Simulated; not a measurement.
ScAlMgO4 (R3m, No. 160, 7 atoms in the cell; start mp-1221961) was calculated with r²SCAN (PAW).

Run with plane-wave cutoff 560 eV, 12×12×12 k mesh, Fermi–Dirac smearing 0.01 eV, scalar-relativistic PAW data made under PBE.

Cell (relaxed at this level):

```
CELL_PARAMETERS angstrom
      1.62010     0.93537     8.27284
     -1.62010     0.93537     8.27284
      0.00000    -1.87073     8.27284
ATOMIC_POSITIONS crystal
  Mg 0.21697 0.21697 0.21697
  Sc 0.00444 0.00444 0.00444
  Al 0.78684 0.78684 0.78684
  O  0.12101 0.12101 0.12101
  O  0.86197 0.86197 0.86197
  O  0.29666 0.29666 0.29666
  O  0.71239 0.71239 0.71239
```

**Question.** Predict the band gap and smallest direct gap on the k points sampled.

**Answer.** 
* **band gap**: 5.07 eV (indirect)
* **smallest direct gap on the k points sampled**: 5.14 eV

The computed numbers hold no vibrational or temperature effects.

The cell is an ordered model, with Mg and Al on separate sites. In real ScAlMgO4 (R-3m) they share one site at random, so its gap can differ.
